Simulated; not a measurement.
Consider a 32-atom cell of (Mg,Zn)O started in the rock salt structure, site fractions Mg 0.625, Zn 0.375, short-range order -0.02 in the first shell of the mixed sites (0 is random, a negative value favours unlike neighbours), space group P1 at the end. Its start:

```yaml
crystal:
  lattice:
    - [-4.28082, 4.28085, 4.28066]
    - [4.28106, -4.28085, 4.28091]
    - [4.28095, 4.28099, -4.28066]
  atoms:
    - { symbol: Mg, position: [0.99991, 0.24999, 0.74972] }
    - { symbol: Mg, position: [0.00005, 0.49984, 0.50002] }
    - { symbol: Zn, position: [0.99916, 0.74840, 0.24997] }
    - { symbol: Mg, position: [0.24996, 0.00004, 0.74988] }
    - { symbol: Zn, position: [0.00087, 0.99932, 0.99772] }
    - { symbol: Zn, position: [0.25187, 0.25027, 0.50228] }
    - { symbol: Zn, position: [0.25048, 0.49996, 0.24867] }
    - { symbol: Zn, position: [0.49958, 0.75061, 0.75005] }
    - { symbol: Mg, position: [0.24960, 0.75002, 0.99976] }
    - { symbol: Mg, position: [0.49987, 0.00027, 0.50023] }
    - { symbol: Mg, position: [0.49999, 0.25026, 0.25026] }
    - { symbol: Mg, position: [0.74998, 0.50007, 0.74992] }
    - { symbol: Mg, position: [0.50028, 0.50009, 0.99999] }
    - { symbol: Mg, position: [0.75005, 0.74986, 0.50000] }
    - { symbol: Zn, position: [0.74878, 0.00128, 0.25171] }
    - { symbol: Mg, position: [0.75001, 0.24983, 0.99996] }
    - { symbol: O, position: [0.49988, 0.74986, 0.24998] }
    - { symbol: O, position: [0.49643, 0.00325, 0.99986] }
    - { symbol: O, position: [0.50301, 0.24996, 0.75305] }
    - { symbol: O, position: [0.74666, 0.49671, 0.24993] }
    - { symbol: O, position: [0.50666, 0.50006, 0.50005] }
    - { symbol: O, position: [0.74628, 0.74292, 0.99634] }
    - { symbol: O, position: [0.75004, 0.00325, 0.74661] }
    - { symbol: O, position: [0.99677, 0.25358, 0.24999] }
    - { symbol: O, position: [0.74986, 0.25307, 0.50317] }
    - { symbol: O, position: [0.99675, 0.49666, 0.99341] }
    - { symbol: O, position: [0.00007, 0.74702, 0.74691] }
    - { symbol: O, position: [0.25676, 0.99998, 0.25007] }
    - { symbol: O, position: [0.00013, 0.00005, 0.50701] }
    - { symbol: O, position: [0.25331, 0.25000, 0.99655] }
    - { symbol: O, position: [0.24682, 0.49992, 0.75338] }
    - { symbol: O, position: [0.25012, 0.75361, 0.50355] }
```

The mixing enthalpy is taken against the end members in the rock salt type (which need not be the stable form of ZnO), relaxed in the same cell and mesh.

The numbers are results of PBE (plane waves to 420 eV, PAW), not measurements. Spin–orbit coupling is left out; PBE gaps are too small against experiment. Its k-point mesh 3×3×3, Fermi–Dirac width 0.01 eV.

### Question
Predict the alloy's volume, bond lengths, mixing enthalpy and gap.

### Answer
The volume per atom is 9.82 Å³ and the Mg–O bonds is 2.130 Å on average, from 2.115 to 2.145 (60). The O–Zn bonds comes out as 2.161 Å on average, from 2.137 to 2.175 (36) and the mixing enthalpy per site of the mixed sublattice is -8 meV. The departure of the mean lattice parameter from Vegard's line comes out as under 0.15 %, inside the noise of the relaxations and the PBE gap over the mesh and listed points off it is 2.58 eV.
